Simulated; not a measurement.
The reference is ZnS in the zinc blende structure (space group F-43m, No. 216).

```yaml
crystal:
  lattice:
    - [0.00000, 2.67832, 2.67832]
    - [2.67832, 0.00000, 2.67832]
    - [2.67832, 2.67832, 0.00000]
  atoms:
    - { symbol: Zn, position: [0.00000, 0.00000, 0.00000] }
    - { symbol: S, position: [0.25000, 0.25000, 0.25000] }
```

Cartesian axes are those of the cell as printed.

Level of theory: PBEsol, PAW, cutoff 420 eV, no SOC.

Modification: the cell is compressed by 1.50 % along z with no lateral relaxation, atoms relaxed at fixed cell.

**Question.** Predict the stress tensor and what it implies for the stiffness.

**Answer.** Stress of the strained cell less that of the base (GPa, compression positive):
```
   1.02    0.00    0.00
   0.00    1.02    0.00
   0.00    0.00    1.63
```

Then −Δσ_ii/ε with ε = -0.0150 gives secant stiffness values (nonlinear terms included at this strain): C33 ≈ 109 GPa, C13 ≈ 68 GPa and C23 ≈ 68 GPa.

No phonon test of stability was made.
